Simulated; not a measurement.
**Mg2Si: pressure series**

The reference is Mg$_{2}$Si (space group Fm-3m, No. 225; a = 6.365 Å).

Cell and atoms are relaxed at each pressure.

Levels (PAW): PBE (420 eV, no spin-orbit coupling); r2SCAN (500 eV, without spin-orbit coupling).

The base cell above is that of PBE; each level relaxes its own structures.

```json
[
 {"case": "pressure −2 GPa", "band gap, PBE": "0.26 eV", "band gap, r2SCAN": "___"},
 {"case": "pressure −1 GPa", "band gap, PBE": "0.24 eV", "band gap, r2SCAN": "0.47 eV"},
 {"case": "pressure 0.9 GPa", "band gap, PBE": "0.20 eV", "band gap, r2SCAN": "0.43 eV"},
 {"case": "pressure 2.1 GPa", "band gap, PBE": "0.17 eV", "band gap, r2SCAN": "0.41 eV"},
 {"case": "pressure 4.5 GPa", "band gap, PBE": "0.13 eV", "band gap, r2SCAN": "0.37 eV"},
 {"case": "pressure 9 GPa", "band gap, PBE": "zero", "band gap, r2SCAN": "___"},
 {"case": "pressure 15 GPa", "band gap, PBE": "zero", "band gap, r2SCAN": "___"},
 {"case": "pressure 22.5 GPa", "band gap, PBE": "zero", "band gap, r2SCAN": "___"},
 {"case": "pressure 30 GPa", "band gap, PBE": "zero", "band gap, r2SCAN": "zero"}
]
```

### Question
Complete the table.

### Answer

- pressure −2 GPa, band gap, r2SCAN: 0.49 eV
- pressure 9 GPa, band gap, r2SCAN: 0.29 eV
- pressure 15 GPa, band gap, r2SCAN: 0.20 eV
- pressure 22.5 GPa, band gap, r2SCAN: 0.10 eV

Where both levels show a gap, that of r2SCAN is wider by a nearly constant amount. Near ties aside, they put the cases in the same order.

A case with no gap was solved on a k-mesh chosen for an insulator, which is coarse for it. Load acts through the strain it causes; cell and atoms are relaxed under it. No phonon test of stability was made. No other phases were tried under pressure. The final runs are not spin-polarised. Gaps under 0.05 eV, about the width of the smearing, are given as zero. The zero or small gap of Mg2Si, Mg2Si under pressure 9 GPa, Mg2Si under pressure 15 GPa and Mg2Si under pressure 22.5 GPa can change with the level of theory.
